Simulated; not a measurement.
For WO3 (Pm-3m, No. 221, 4 atoms in the cell; start mp-19390; a measured phase of this formula has another space group), LDA (plane waves, PAW) gives:

- equilibrium lattice constant a = 3.777 Å
- cohesive energy = 7.85 eV/atom

**Question.** What does PBE (plane waves, PAW) give for the same quantities?

**Answer.** 
- lattice constant a: 3.826 Å (rises by 1.3 %)
- cohesive energy: 6.58 eV/atom (falls by 1.27 eV/atom)

Changes are worked out from the printed values.

Unless a cell is named, each level is at its own relaxed cell (LDA 13.47, PBE 14.00 Å³/atom).

Levels without +SOC leave out spin–orbit coupling, which shifts energies and cells of such heavy elements.

Caveats: the relaxation could not lower the start's symmetry, so the cell can be a saddle point above a distorted one (LDA, PBE). The program's density-functional and Hartree–Fock values are scalar-relativistic unless marked +SOC, with PAW data made under PBE.

A start named mp-… is a Materials Project structure, which need not be a measured phase.
